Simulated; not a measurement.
Start from BN in the zinc blende structure (space group F-43m, No. 216; a = 3.6057 Å). Axes: x, y, z lie along the cube axes.

Method: PBEsol (plane waves to 420 eV, PAW, no SOC).

For the base:

| Quantity | Value |
|---|---|
| Volume per atom | 5.86 Å³ |
| Band gap | 4.30 eV |
| Pressure | 0.0 kbar |
| Electron mass | 0.89 mₑ along k, 0.29 mₑ across (at X) |

One thing is altered: biaxial strain −0.50 %, plane normal [001], relaxed out of plane (Cartesian); in-plane vectors clamped, the third vector and the atoms free.

How does this affect the volume per atom?

The volume per atom falls by 0.05 Å³ to 5.81 Å³.

Estimate the effect on the band gap.

The band gap falls by 0.06 eV (4.30 eV → 4.24 eV).

Predict the new pressure.

The pressure (mean of the normal stresses, compression positive) goes from zero to 30.2 kbar.

What happens to the electron mass?

The electron mass goes from 0.89 mₑ along k, 0.29 mₑ across (at X) to 0.88 mₑ along k, 0.29 mₑ across (at X).

Effective masses come from finite differences of ±0.01 Å⁻¹. Along k means along the line from Γ to the band edge. No phonon test of stability was made.

The program is a first-principles code.
